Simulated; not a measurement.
The structure below was relaxed with DFT with PBEsol, PAW potentials and a 420 eV plane-wave cutoff, scalar-relativistic without spin-orbit coupling, at P = 1.5 GPa.

```xyz
3
Lattice="4.1056 0.0000 0.0000 -2.0528 3.5555 0.0000 0.0000 0.0000 2.4708" Properties=species:S:1:pos:R:3 pbc="T T T"
Co     0.0000     0.0000     0.0000
Si     0.0000     2.3703     1.2354
Si     2.0528     1.1852     1.2354
```

Task: Find the space group and the Wyckoff positions.

Result: Space group P6/mmm (No. 191); a = 4.106 Å, b = 4.106 Å, c = 2.471 Å, α = 90.00°, β = 90.00°, γ = 120.00°

```tsv
atom	site	symmetry	x	y	z
Co	1a	6/mmm	0.0000	0.0000	0.0000
Si	2d	-6m2	0.3333	0.6667	0.5000
```

Relaxations keep the symmetry of their start, so a distortion to a lower symmetry or another phase is not found. This AlB2-type cell of CoSi2 is hypothetical: the known compound has the cubic fluorite structure. It was run without spin polarisation.
